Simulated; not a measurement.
Worked sum: energy of configuration A over configuration B

Consider the energy of configuration A over configuration B. The value is E(A) − E(B).

A: a slab of C (diamond, Fd-3m) cut along (111), 6 atoms, hexagonal cell of 2.53 Å (5.5 Å²), symmetry P-6m2, 4.8 Å thick under 16 Å of vacuum, in-plane vectors held at the crystal's; planes from bottom to top: H | C × 4 | H; added, foreign or displaced atoms, above the top plane and below the bottom plane: H bound to 1 C at 1.11 Å; CH bound through C to 3 C at 1.54 Å, in the faulted site straight above the lowest C, so that the bonds on either side of the vertical C–C bond are eclipsed, as in hexagonal diamond; spin state with PBE: run without spin.

B: a slab of C (diamond, Fd-3m) cut along (111), 6 atoms, hexagonal cell of 2.53 Å (5.5 Å²), symmetry P-3m1, 4.8 Å thick under 16 Å of vacuum, in-plane vectors held at the crystal's; planes from bottom to top: H | C × 4 | H; added, foreign or displaced atoms, above the top plane and below the bottom plane: two times H bound to 1 C at 1.11 Å; the C planes keep diamond's own stacking, with the bonds on either side of the vertical C–C bond staggered; spin state with PBE: run without spin.

Method: PAW, neutral cells at 0 K with nuclei at rest, on structures from PBE. The program runs with its default PAW set. Other levels take these structures. The lattices are those relaxed with PBE, so at other levels the solids can be strained, which adds to the spread. A dispersion term (D3(BJ), or D4 for r2SCAN) was computed beside these levels and is taken off wherever the name lacks it. Cell A has symmetry P-6m2 and got no random move, so less symmetric positions, which may lie lower, weren't tried. Cell B has symmetry P-3m1 and got no random move, so less symmetric positions, which may lie lower, weren't tried.

Total energies of the cells in eV, at zero smearing width. They compare only within one column; the weights balance every element.

| cell | atoms | weight | PBE | PBEsol |
|---|---|---|---|---|
| A: C(111) slab with CH + H | 6 | +1 | -1035.58442 | -1018.44929 |
| B: C(111) slab with 2 H | 6 | −1 | -1035.64149 | -1018.51084 |

PBE: (-1035.58442) − (-1035.64149) = 0.057 eV.

PBEsol: (-1018.44929) − (-1018.51084) = 0.062 eV.
